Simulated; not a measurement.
Input for Y-slab alone, frozen as in the stack:

Input:
```yaml
crystal:
  lattice:
    - [3.591342013, 0.0, 0.0]
    - [-1.795671006, 3.110193417, 0.0]
    - [0.0, 0.0, 33.97]
  atoms:
    - { symbol: Y, position: [0.666666667, 0.333333333, 0.48528762] }
    - { symbol: Y, position: [0.0, 0.0, 0.569851264] }
    - { symbol: Y, position: [0.666666667, 0.333333333, 0.655629168] }
    - { symbol: Y, position: [0.0, 0.0, 0.73798649] }
  symmetry: { detect: true }
basis:
  ecutwfc: 420
  ecutrho_ratio: 4
  xc_grid: 2
kpoints:
  mp_grid: { grid: [15, 15, 1] }
hamiltonian:
  xc: pbe
  dispersion: none
  pseudopotentials: { kind: paw }
scf:
  n_extra_bands: 15
  occupations: { method: fermi_dirac, width: 0.05 }
output:
  forces: true
  eigenvalues: true
efield:
  axis: 3
  dipole_correction: true
```

All values below come from PBE (plane waves to 420 eV, PAW). Spin–orbit coupling is left out. Its k-point mesh 15×15×1, Fermi–Dirac width 0.05 eV. A dipole correction is on.

Task: What does the end of the output print (band table and long remarks left out, numbers rounded to eight decimals)?

Result: 
```
SCF converged after 9 iterations
Free energy (F): -15393.278323 eV
Harris-Foulkes:  -15393.278323 eV  (|F-HF|=2.49e-10)
Internal energy: -15393.193225 eV  (E = F + TS)
E sigma→0 (E₀):  -15393.235774 eV
Entropy (-TS):   -0.085098 eV (-21.274 meV/atom)
Fermi energy:    1.171247 eV
Dipole field:    D = 0.000404 V/Å  (p = 0.000848 e·Å, saw-weighted, corrected)
Work function:   Φ+ = 3.2915 eV   Φ− = 3.3053 eV
Levels:          The Fermi level and band energies are counted from a zero that moves with the ramp; work functions are not
--- Per-component energies (eV) ---
  E_band       = -849.866124
  E_kinetic    = 1217.065427
  E_local      = -42250.060528  (includes V_loc(G=0)·N_el)
  E_nonlocal   = 201.139895
  E_hartree    = 20493.664790
  E_xc         = -690.230318
  E_vxc        = -792.117109  (∫ρ·V_xc dr)
  E_paw        = -11301.522394  (= ΣΔE_a)
  E_vpaw       = -213.228371  (= ΣTr[D̂ρ^β])
  E_aug_tail   = 0.000013  (compensation charges beyond the density's cutoff)
  E_efield     = 0.000000  (sawtooth field / dipole correction)
  E_vefield    = -0.000333  (∫n·V_field dr)
  E_ewald      = 16936.749889
  E_smearing   = -0.085098  (= −TS)
  E_closure    = 0.000000  (closes the sum)
  Σ components = -15393.278323   (vs F -15393.278323, Δ=0.00e0)
--- Forces (eV/Å), atoms counted from 1 ---
  atom   1  Y      0.00000000     0.00000000     0.12779963
  atom   2  Y      0.00000000     0.00000000    -0.12122087
  atom   3  Y      0.00000000    0.00000000    -0.01477396
  atom   4  Y     0.00000000     0.00000000     0.00818469
  max |Σ_I F_I| component: 1.05e-5 eV/Å
```

Cost: around 40 core-seconds (rough).
